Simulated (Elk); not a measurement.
**How far to go with the k-point mesh: Pt (Fm-3m, 1 atom in the cell)**

```
Pt
1.0
    0.00000     1.95412     1.95412
    1.95412     0.00000     1.95412
    1.95412     1.95412     0.00000
Pt
1
Direct
  0.00000   0.00000   0.00000
```

Method of the run: PBEsol, all-electron FP-LAPW, Elk's shipped species files, LAPW+lo basis (Elk).

Base settings: xctype = 22; rgkmax = 8; stype = 3; swidth = 0.00367493 Ha; ngridk = 8 8 8; gmaxvr = 14 1/bohr; nxoapwlo = 1; rmtscf = 0.88.

The second cell is the first with its lattice scaled by 0.98.

Only quantities that move along the ladder and can be compared are tabulated.

The starting cell has typed, rounded lattice constants, without a prior relaxation at this level. Its lattice was rescaled by up to half a per cent. Spin polarisation is off. Values depend on the basis (sphere radii, cutoffs, local orbitals), which need not be converged.

| ngridk | free energy less the last step's (meV/atom) | energy of the compressed cell less the first (meV/atom) |
|---|---|---|
| 2 2 2 | 4700.32 | 492.95 |
| 4 4 4 | -125.69 | 56.06 |
| 6 6 6 | -110.61 | 45.09 |
| 8 8 8 | 7.22 | 62.61 |
| 9 9 9 | -27.31 | 61.55 |
| 11 11 11 | -8.52 | 57.98 |
| 14 14 14 | -5.50 | 60.86 |
| 17 17 17 | -1.31 | 61.41 |
| 21 21 21 | -0.30 | 61.02 |
| 25 25 25 | -0.44 | 61.07 |
| 28 28 28 | 0.00 | 60.80 |

Coarsest ngridk that holds the energy of the compressed cell less the first within 2 meV/atom of the last step, with all finer ones: 14 14 14; the step before is off by 2.8 meV/atom.

Coarsest ngridk that holds the free energy within 1 meV/atom of the last step, with all finer ones: 21 21 21; the step before is off by 1.3 meV/atom.

The energy difference between the two cells stays within 1 meV/atom of the last step's from 14 14 14 on, the total only from 21 21 21 on: much of the error is common to both cells and cancels.
